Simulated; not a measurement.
Base system: AlB2 (space group P6/mmm, No. 191; a = 3.007 Å, c = 3.291 Å; relaxed with 0.1 eV smearing). Axes: x lies along a and z along c of the hexagonal cell.

The values are results of PBE/PAW, without spin-orbit coupling, not measurements.

For the base:

- Shortest interatomic distance: 1.736 Å
- Pressure: 0.0 GPa

The change: the cell is compressed by 3.38 % along y with no lateral relaxation; the atoms relax in the strained cell.

**Question.** Predict the new shortest interatomic distance and pressure.

**Answer.** The shortest interatomic distance decreases by 0.050 Å to 1.686 Å; the pressure (mean of the normal stresses, compression positive) goes from zero to 8.2 GPa.

No phonon test of stability was made. The final runs are not spin-polarised. An odd electron count without spin: AlB2.
